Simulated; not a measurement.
Consider MgSe in the rock salt structure (space group Fm-3m, No. 225; a = 5.472 Å). Axes: x, y, z lie along the cube axes.

The values are results of r2SCAN (PAW, spin-orbit coupling left out), not measurements.

One thing is altered: the cell is compressed by 1.50 % along z with no lateral relaxation, atoms relaxed at fixed cell.

Predict the stress tensor and what it implies for the stiffness.

Stress of the strained cell less that of the base (GPa, compression positive):
```
   0.57    0.00    0.00
   0.00    0.57    0.00
   0.00    0.00    2.04
```

Then −Δσ_ii/ε with ε = -0.0150 gives secant stiffness values (nonlinear terms included at this strain): C33 ≈ 136 GPa, C13 ≈ 38 GPa and C23 ≈ 38 GPa.

No phonon test of stability was made.
